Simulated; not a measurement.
Co vacancy + Si vacancy in CoSi (P2_13) (start: the Co site; Si 2.43 Å away; 64-site cell, 4×4×4 shifted sampling), charge 0. Level of theory: PBE, PAW (plane waves to 420 eV).

```yaml
total_energy_of_the_defect_cell: -178655.7446 eV
total_energy_of_the_perfect_cell: -184421.5166 eV
"μ(Co) in hcp Co, ferromagnetic, atoms added −1": -5126.1513 eV
"μ(Si) in silicon, atoms added −1": -635.8098 eV
"Δμ(Co), Co-rich": -0.124 eV
"Δμ(Si), Co-rich": -1.087 eV
```

Q: Work out the formation energy.

A: E_f = E(defect) − E(perfect) − Σ n μ = 5765.772 − (5763.172) = 2.60 eV.
